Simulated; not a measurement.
For KNbO₃ (Amm2, No. 38), PBEsol (PAW) gives:

```
Property           Value
---------------  -------
bulk modulus B0  129 GPa
band gap         1.97 eV
```

Question: What does r²SCAN (PAW) give for the same quantities?

Answer: 
- bulk modulus: 120 GPa (shrinks by 7.0 %)
- band gap: 2.51 eV (goes up by 0.54 eV)

Changes are worked out from the printed values.

Unless a cell is named, each level is at its own relaxed cell (PBEsol 12.85, r²SCAN 13.02 Å³/atom).

Spin–orbit coupling is included only where a level's name says +SOC; with heavier elements it mostly lowers gaps and can invert bands. Density-functional gaps are differences of (generalised) Kohn–Sham levels.

Caveats: the bulk modulus is −V dP/dV from two relaxed cells at ±2 % in volume (PBEsol, r²SCAN). The program's density-functional and Hartree–Fock values are scalar-relativistic unless marked +SOC, with PAW data made under PBE.
